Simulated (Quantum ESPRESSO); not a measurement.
Quantum ESPRESSO is run on As2CaZn2 (P-3m1, 5 atoms in the cell), and the run fails. The aim is a self-consistent single point with DFT, LDA (PZ), plane waves, PSlibrary ultrasoft (LDA) pseudopotentials.

Input:

```fortran
&CONTROL
    calculation = 'scf'
    outdir = './work'
    pseudo_dir = './'
    tprnfor = .true.
    tstress = .true.
/
&SYSTEM
    ibrav = 0
    nat = 5
    ntyp = 3
    ecutwfc = 50
    ecutrho = 300
    occupations = 'smearing'
    smearing = 'methfessel-paxton'
    deguass = 0.0073499
/
&ELECTRONS
    conv_thr = 1.0d-9
    mixing_beta = 0.5
/
ATOMIC_SPECIES
As    74.9216  As.pz-n-rrkjus_psl.1.0.0.UPF
Ca    40.0780  Ca.pz-spn-rrkjus_psl.1.0.0.UPF
Zn    65.3800  Zn.pz-dn-rrkjus_psl.1.0.0.UPF
ATOMIC_POSITIONS {crystal}
As    0.33333333    0.66666667    0.25830000
As    0.66666667    0.33333333    0.74170000
Ca    0.00000000    0.00000000    0.00000000
Zn    0.33333333    0.66666667    0.63030000
Zn    0.66666667    0.33333333    0.36970000
K_POINTS {automatic}
9 9 5  0 0 0
CELL_PARAMETERS {angstrom}
   4.16200016     0.00000000     0.00000000
  -2.08100008     3.60439787     0.00000000
   0.00000000     0.00000000     7.01000000
```

Output (repeated stretches shortened):

```
     This program is part of the open-source Quantum ESPRESSO suite
     for quantum simulation of materials; please cite

 %%%%%%%%%%%%%%%%%%%%%%%%%%%%%%%%%%%%%%%%%%%%%%%%%%%%%%%%%%%%%%%%%%%%%%%%%%%%%%
     Error in routine  read_namelists (1):
      bad line in namelist &system: "    deguass = 0.0073499" (error could be in the previous line)
 %%%%%%%%%%%%%%%%%%%%%%%%%%%%%%%%%%%%%%%%%%%%%%%%%%%%%%%%%%%%%%%%%%%%%%%%%%%%%%

     stopping ...
```

Question: Read the log: what does the program object to, and what is the fix?

Answer: The fault is a keyword that the program does not know. The program does not know a key of this name. To fix it, use the program's own name for the key. The program stopped before any SCF iteration.

The sound input it was made from differs as follows (other fixes are possible):
```diff
-    deguass = 0.0073499
+    degauss = 0.0073499
```

With that input, the run converged in 12 iterations: free energy E − TS -5608.8059 eV; top of the valence band (on the code's own zero) 7.78 eV; gap on the k-point mesh 0.28 eV; pressure -5.17 GPa; largest force (vector length) 0.138 eV/Å (DFT, LDA (PZ), plane waves, PSlibrary ultrasoft (LDA) pseudopotentials).

On the sound input: the starting cell comes from a database of published, mostly measured structures (it also holds non-ambient and calculated ones), without a prior relaxation at this level. With a pressure of about -5 GPa the cell is away from its equilibrium volume at this level.
